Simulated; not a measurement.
## Bi2Te3: thickness series

Consider Bi2Te3 in the Bi2Te3 type structure (space group R-3m, No. 166; a = 4.387 Å, c = 30.286 Å (hexagonal axes)).

Free-standing slabs (5 atom(s) a layer) normal to the stacking axis with 15 Å of vacuum; in-plane cell relaxed.

The values are results of PBE-D3(BJ), no SOC, not measurements.

```json
[
 {"change": "base", "shortest interatomic distance": "3.068 Å", "gap character": "–", "band gap": "0.26 eV", "in-plane lattice parameter a": "4.387 Å"},
 {"change": "1 layer", "shortest interatomic distance": "3.056 Å", "gap character": "indirect, K–Γ (83 % along) → Γ", "band gap": "1.06 eV", "in-plane lattice parameter a": "4.353 Å"},
 {"change": "3 layers", "shortest interatomic distance": "3.060 Å", "gap character": "direct at Γ", "band gap": "0.46 eV", "in-plane lattice parameter a": "4.375 Å"},
 {"change": "4 layers", "shortest interatomic distance": "3.060 Å", "gap character": "direct at Γ", "band gap": "0.40 eV", "in-plane lattice parameter a": "4.379 Å"}
]
```

Spin-orbit coupling, missing from the scalar runs, can matter with Bi and Te. No phonon test of stability was made. The zero or small gap of Bi2Te3 can change with the level of theory. Labels are those of the standard path for the cell's own space group.
